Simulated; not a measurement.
A computed series for ZnO: element substitutions

Take ZnO in the wurtzite structure (space group P6_3mc, No. 186) as the base.

```cif
data_O2Zn2
_chemical_formula_sum 'Zn2 O2'
_space_group_name_H-M_alt 'P63mc'
_space_group_IT_number 186
_space_group_name_Hall 'P 6c -2c'
_cell_length_a 3.22975
_cell_length_b 3.22975
_cell_length_c 5.21478
_cell_angle_alpha 90.000
_cell_angle_beta 90.000
_cell_angle_gamma 120.000
loop_
_atom_site_label
_atom_site_type_symbol
_atom_site_symmetry_multiplicity
_atom_site_Wyckoff_symbol
_atom_site_fract_x
_atom_site_fract_y
_atom_site_fract_z
_atom_site_occupancy
Zn1 Zn 2 b 0.66667 0.33333 0.00204 1
O1 O 2 b 0.33333 0.66667 0.12316 1
```

Each row replaces one element on all its sites; cell and atoms are relaxed.

All numbers come from PBEsol (PAW, no SOC).

| change | band gap | shortest interatomic distance | density | space group |
|---|---|---|---|---|
| base | 0.70 eV | 196.9 pm | 5.74 g/cm³ | P6_3mc (No. 186) |
| Zn → Sn | 1.04 eV | 219.7 pm | 5.73 g/cm³ | P6_3mc (No. 186) |
| O → C | zero | 205.1 pm | 5.51 g/cm³ | P6_3/mmc (No. 194) |
| Zn → V | zero | 190.5 pm | 5.61 g/cm³ | P6_3mc (No. 186) |

Whether these cells are dynamically stable was not tested. As relaxed here, SnO, ZnC and VO are hypothetical phases, not in the database extracts checked. Starting moments died away, wholly or in part, for Zn → V; another magnetic solution may exist. No Hubbard U is applied, and correlation can decide whether such a compound is a metal. All final runs are without spin polarisation. SnO, ZnC and VO changed shape or symmetry markedly on relaxing and may have left the parent's structure type.
